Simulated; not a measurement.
V_Ru in RuAl (Pm-3m) (start: the Ru site; 54-site cell, 4×4×4 shifted sampling), Al-rich (Δμ(Ru) = -0.44 eV, bounded by Al3Ru2 (I4/mmm); only phases computed here count, gases as isolated molecules at 0 K). Level of theory: PBE, PAW (plane waves to 420 eV). In charge state 0 (not spin-polarised) the formation energy is 1.28 eV. The crystal has 3.69 × 10^22 Ru sites per cm³.

Estimate the equilibrium concentration at 1100 K in the dilute limit, leaving out vibrational entropy and degeneracy.

kT = 0.0948 eV; c = N exp(−E_f / kT) = 3.69 × 10^22 × exp(−13.5) ≈ 5 × 10^16 cm^-3. An error of 0.2 eV in E_f moves this by a factor of 8.
